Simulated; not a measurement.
Subject: the formation energy of Mg3TiNO3 (P4/mmm) from the elements. Reaction: Ti (hcp) + 3 Mg (hcp) + 1/2 N2 (gas) + 3/2 O2 (gas) → Mg3TiNO3 (P4/mmm). A negative value means that the right-hand side lies lower. The value is per atom of the solid.

Mg3TiNO3 (P4/mmm), 8 atoms in the cell; this is a structure built by hand that this text hasn't matched to a measured one; metallic (partly filled levels) with PBE; spin state with PBE: run without spin, k-point mesh 12×12×4 on the run's own vectors.
```xyz
8
Lattice="2.9827 0.0000 0.0000 0.0000 2.9827 0.0000 0.0000 0.0000 8.6987" Properties=species:S:1:pos:R:3 pbc="T T T"
Ti     0.0000     0.0000     0.0110
N      1.4914     1.4914     0.0110
Mg     1.4914     1.4914     2.2056
O      0.0000     0.0000     2.2290
Mg     0.0000     0.0000     4.3603
O      1.4914     1.4914     4.3604
Mg     1.4914     1.4914     6.5151
O      0.0000     0.0000     6.4917
```

Ti (hcp, P6₃/mmc), 2 atoms in the cell; spin state with PBE: run without spin, k-point mesh 24×24×14 on the run's own vectors. Conventional cell: a = b = 2.940 Å, c = 4.654 Å, α = β = 90.00°, γ = 120.00°.

Mg (hcp, P6₃/mmc), 2 atoms in the cell, k-point mesh 24×24×12 on the run's own vectors. Conventional cell: a = 3.1950 Å, b = 3.1950 Å, c = 5.1963 Å, α = 90.00°, β = 90.00°, γ = 120.00°.

An isolated N2 molecule (singlet) in a box of 11 × 11 × 13 Å.

An isolated O2 molecule (triplet) in a box of 11 × 11 × 13 Å.

Computed with an electronic-structure code (plane waves, PAW), its PAW set soft_1, cutoff 420 eV, 500 eV for r2SCAN. The structures are at rest with PBE; other levels are single points on them. Neutral cells; Fermi-Dirac smearing of at most 0.10 eV in the solids, energies taken to zero width. The lattices are those relaxed with PBE, so at other levels the solids can be strained, which adds to the spread. A dispersion term (D3(BJ), or D4 for r2SCAN) was computed beside these levels and is taken off wherever the name lacks it. Space groups of crystals are read within 0.01 Å. Static lattices, no vibrational contributions. Cells are local rest points, mostly with their start's symmetry.

Predict the value from r2SCAN.

-2.60 eV/atom, for Ti (hcp) + 3 Mg (hcp) + 1/2 N2 (gas) + 3/2 O2 (gas) → Mg3TiNO3 (P4/mmm).

How does the value move with the functional?


| Method | value (eV/atom) | less r2SCAN |
|---|---|---|
| PBE | -2.33 | 0.27 |

The levels shown span 0.27 eV/atom, from r2SCAN (-2.60) to PBE (-2.33).

The program is an electronic-structure code.
